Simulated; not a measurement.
Take TlBr in the CsCl type structure (space group Pm-3m, No. 221) as the base.

```xyz
2
Lattice="4.0532 0.0000 0.0000 0.0000 4.0532 0.0000 0.0000 0.0000 4.0532" Properties=species:S:1:pos:R:3 pbc="T T T"
Tl     0.0000     0.0000     0.0000
Br     2.0266     2.0266     2.0266
```

Cartesian axes are those of the cell as printed.

Calculations: PBE, scalar-relativistic without spin-orbit coupling.

Base values:

```
Quantity                          Value
-----------------------------  --------
Band gap                        1.99 eV
Shortest interatomic distance  351.0 pm
```

One thing is altered: tensile biaxial strain of 1.00 % in the plane normal to [001], as in epitaxy on a mismatched substrate; the out-of-plane cell vector and the atoms relax.

Task: Predict the new band gap, shortest interatomic distance and ratio −ε⊥/ε∥.

Result: The band gap drops by 0.04 eV to 1.95 eV; the shortest interatomic distance goes up by 1.6 pm to 352.6 pm; the ratio −ε⊥/ε∥ amounts to 0.64.

Spin-orbit coupling, missing from the scalar runs, can matter with Tl. No phonon test of stability was made.
